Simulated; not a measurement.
Relaxed slabs of In4Se4 in one surface cell, with vacuum along the third vector.

Method: PBE with D3(BJ) dispersion (plane waves to 420 eV, PAW).

Slab: 8 atoms; k 6x6x1, smearing 0.025 eV, dipole-corrected; all atoms relaxed in a fixed cell, which is stretched in the plane well past InSe's own lattice and so narrows the gaps; gaps read on the k-mesh; held to the start's symmetry, so lower structures may exist; no spin, no spin-orbit, no U.

Slab A:

```xyz
8
Lattice="4.2175 0.0000 0.0000 -2.1088 3.6525 0.0000 0.0000 0.0000 32.0000" Properties=species:S:1:pos:R:3 pbc="T T T"
In     2.1088     1.2175     9.3799
In     2.1088     1.2175    12.1892
Se     0.0000     2.4350     8.1938
Se     0.0000     2.4350    13.3772
In     2.1088     1.2175    18.3234
In     2.1088     1.2175    21.1327
Se     0.0000     2.4350    17.1354
Se     0.0000     2.4350    22.3187
```

Slab B:

```xyz
8
Lattice="4.2175 0.0000 0.0000 -2.1088 3.6525 0.0000 0.0000 0.0000 32.0000" Properties=species:S:1:pos:R:3 pbc="T T T"
In     2.1088     1.2175     9.5398
In     2.1088     1.2175    12.3462
Se     0.0000     2.4350     8.3541
Se     0.0000     2.4350    13.5230
In     0.0000     2.4350    17.5161
In     0.0000     2.4350    20.3231
Se     4.2175     0.0000    16.3397
Se     4.2175     0.0000    21.5083
```

Q: Order them by energy (lowest first) at the level PBE with D3(BJ) dispersion.

A: B (0.00 eV a cell, gap 0.43 eV), A (0.13 eV a cell, gap 0.50 eV)
